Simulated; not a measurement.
PbS, pressure series

The reference is PbS in the rock salt structure (space group Fm-3m, No. 225; a = 5.9747 Å).

Cell and atoms are relaxed at each pressure.

Computed with Kohn–Sham DFT with the r2SCAN functional, run with PAW and 500 eV plane waves, no spin-orbit coupling.

Before the change:

* **Band gap**: 0.69 eV

Task: The aim is a band gap between 0.80 eV and 0.84 eV. Which of these changes reaches it?
A. pressure −2 GPa
B. pressure 4.5 GPa
C. pressure 22.5 GPa
D. pressure 0.9 GPa

Result: A, pressure −2 GPa. It gives 0.82 eV; pressure 4.5 GPa gives 0.42 eV; pressure 22.5 GPa gives zero; pressure 0.9 GPa gives 0.64 eV. Changes not listed may reach it too

Spin-orbit coupling, missing from the scalar runs, can matter with Pb. Load acts through the strain it causes; cell and atoms are relaxed under it. No phonon test of stability was made. No other phases were tried under pressure. All final runs are without spin polarisation. Gaps under 0.05 eV, about the width of the smearing, are given as zero. A zero or small gap of PbS under pressure 22.5 GPa can be the functional's error rather than a property of the material.
